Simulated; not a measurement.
Consider the following.

```
CELL_PARAMETERS angstrom
     -2.04460     2.04460     3.94902
      2.04460    -2.04460     3.94902
      2.04460     2.04460    -3.94902
ATOMIC_POSITIONS crystal
  Sn 0.00000 0.00000 0.00000
  F  0.76071 0.76071 0.00000
  F  0.23929 0.23929 0.00000
  F  0.50000 0.00000 0.50000
  F  0.00000 0.50000 0.50000
```

All values below come from PBEsol+D3BJ, rigid bands (plane waves, PAW, scalar-relativistic). How the cell was made: cell and atoms relaxed with PBEsol+d3bj.

Predict the hole conductivity mass (n e² τ/σ) at 300 K, by direction if it differs.

3.1 (x), 3.1 (y), 7.2 (z) mₑ.

Predict the electron conductivity mass (n e² τ/σ) at 300 K, by direction if it differs.

0.56 (x), 0.56 (y), 0.70 (z) mₑ.

And the band gap?

3.30 eV at this level; semilocal functionals usually fall short of the measured gap.

Rigid bands, one relaxation time for all states, no polarons. Spin-orbit coupling is left out; where it splits the top of the valence band it changes the hole mass and lowers the gap. Geometry: cell and atoms relaxed with PBEsol+D3(BJ).

Formula and space group known from diffraction (Crystallography Open Database), not checked to be the room-temperature form: SnF4 (I4/mmm).
